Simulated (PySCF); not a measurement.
PySCF 2.14.0, HF/def2-svp, df: COc1sc(-c2c(F)c(F)c(-c3ccc(C)[se]3)c(F)c2F)cc1F, 33 atoms. The geometry is a generated start, not checked to be a minimum at this level.

- task: energy
- method: hf
- basis: def2-svp
- two-electron scheme: density fitting
- mf.init_guess: minao (default)
- mf.DIIS: CDIIS (default)
- mf.diis_space: 8 (default)
- mf.conv_tol: 1e-09 (default)
- basis functions: 403

On 4 threads, 1 BLAS thread. Build: conda-forge: OpenMP (GNU), OpenBLAS with its own threads, libcint, Libxc. Each setting ran once; only counts and results are compared.

Values of mol.max_memory tried: 8000 MB, 4000 MB, 2000 MB, 1000 MB, 500 MB, 300 MB, 200 MB.

### Question
Which of these memory settings still run, and by which path?

### Answer
It runs down to 200 MB, the lowest tried, with the same result. At 8000 MB: fitted integrals in memory. From 1000 MB down: fitted integrals in a file.

```
mol.max_memory                        path  peak memory
--------------  --------------------------  -----------
8000 MB         fitted integrals in memory      2.9 GiB
4000 MB         fitted integrals in memory      2.3 GiB
2000 MB         fitted integrals in memory      1.7 GiB
1000 MB         fitted integrals in a file     0.59 GiB
500 MB          fitted integrals in a file     0.36 GiB
300 MB          fitted integrals in a file     0.28 GiB
200 MB          fitted integrals in a file     0.26 GiB
```

Peak memory is the kernel's count for the largest process, libraries included and scratch files not. The peak passes the setting at 200 MB: it is no hard cap.
